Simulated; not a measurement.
Most stable of the computed structures of the (111)A surface of zinc-blende AlAs (Al plane on top) against the chemical potentials. Δμ(H) counts from half an H2 molecule at 0 K; Δμ(Al) runs from -0.97 eV (As-rich) to 0 (Al-rich), a span set by the bulk's formation energy. Candidates: 2x2 Al adatom at T4; 2x2 with 2 H on 4 top atoms; ideal Al-terminated 1x1; 2x2 As adatom at T4; 2x2 with 3 H on 4 top atoms; Al trimer, 2x2; 2x2 Al adatom at H3; 2x2 As adatom at T1; 2x2 As adatom at H3; 2x2 cell from a buckled start. Reservoirs: Al: fcc Al, As: rhombohedral As. These are constructed structures in small cells; real faces may alloy, dewet or reconstruct in larger ones, and not all known structures of the face are among them: the 2x2 Al vacancy, the well-known type of reconstruction on (111)A faces of III-V crystals, was not computed and may displace the As adatom, which has the same stoichiometry. Slabs of about 14 Å, Fermi-Dirac smearing of 0.025 eV. Bottom of the slabs: H caps. Relaxed from the named starts with such symmetry as they have, on meshes of like density; energies extrapolated to zero smearing; the ideal 1x1, the buckled start, the 2 H cell and the As adatom at T1 were run with spin, the two structures in the table without; no spin-orbit coupling, no U.

Method: PBE (plane waves to 420 eV, PAW).

```
Δμ(H) (eV)            Δμ(Al) = -0.97 eV            Δμ(Al) = -0.73 eV            Δμ(Al) = -0.49 eV            Δμ(Al) = -0.24 eV             Δμ(Al) = 0.00 eV
----------  ---------------------------  ---------------------------  ---------------------------  ---------------------------  ---------------------------
-2.0                2x2 As adatom at H3          2x2 As adatom at H3          2x2 As adatom at H3          2x2 As adatom at H3          2x2 As adatom at H3
-1.5                2x2 As adatom at H3          2x2 As adatom at H3          2x2 As adatom at H3          2x2 As adatom at H3          2x2 As adatom at H3
-1.0                2x2 As adatom at H3          2x2 As adatom at H3          2x2 As adatom at H3          2x2 As adatom at H3          2x2 As adatom at H3
-0.5                2x2 As adatom at H3          2x2 As adatom at H3  2x2 with 3 H on 4 top atoms  2x2 with 3 H on 4 top atoms  2x2 with 3 H on 4 top atoms
0.0         2x2 with 3 H on 4 top atoms  2x2 with 3 H on 4 top atoms  2x2 with 3 H on 4 top atoms  2x2 with 3 H on 4 top atoms  2x2 with 3 H on 4 top atoms
```
